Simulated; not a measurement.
# Pressure series in TiNi

Base system: TiNi in the CsCl type structure (space group Pm-3m, No. 221; a = 2.9705 Å; non-magnetic; a cell from a computed database, its experimental status unchecked).

Cell and atoms are relaxed at each pressure.

Level of theory: plane-wave PAW DFT at the PBEsol level (unnamed code 420 eV), spin-orbit coupling left out.

```tsv
P (GPa)	V (Å³/atom)
-2.00	13.258
-1.00	13.181
0.29	13.084
0.68	13.055
1.50	12.996
3.00	12.892
5.00	12.759
7.50	12.602
10.00	12.454
```

### Question
Fit a third-order Birch–Murnaghan equation of state.

### Answer
Least squares on P(V) = (3B₀/2)[(V₀/V)^(7/3) − (V₀/V)^(5/3)]·[1 + (3/4)(B₀′ − 4)((V₀/V)^(2/3) − 1)] gives V₀ = 13.11 Å³/atom, B₀ = 176 GPa and B₀′ = 4.2.

Load acts through the strain it causes; cell and atoms are relaxed under it. Stability against distortions was not tested. No other phases were tried under pressure. Starting moments died away, wholly or in part, for the base; another magnetic solution may exist. The final runs are not spin-polarised.
